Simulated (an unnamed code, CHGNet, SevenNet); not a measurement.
# Hf2Si (I4/mcm, No. 140, 6 atoms in the cell; start mp-9938): properties by level of theory

```tsv
level (code)	lattice parameter a (Å)	c axis length (Å)	enthalpy of formation (eV/atom)
CHGNet 0.3.0	6.443	5.443	-0.715
SevenNet-l3i5	6.585	5.183	-0.741
LDA (unnamed code)	6.448	5.104	-0.792
PBE (unnamed code)	6.583	5.194	-0.739
PBE-D3(BJ) (unnamed code)	6.518	5.143	-0.807
PBE-D4 (unnamed code)	6.547	5.166	-0.767
```

Caveats: the energies of CHGNet 0.3.0 can hold anion corrections fitted to measured formation enthalpies (CHGNet 0.3.0); the relaxation could not lower the start's symmetry, so the cell can be a saddle point above a distorted one (CHGNet 0.3.0, SevenNet-l3i5, LDA, PBE, PBE-D3(BJ), PBE-D4). The unnamed code's density-functional and Hartree–Fock values are scalar-relativistic unless marked +SOC, with PAW data made under PBE.

The computed numbers hold no vibrational or temperature effects.

A start named mp-… is a Materials Project structure, which need not be a measured phase.

The unnamed code is a program for electronic structure.
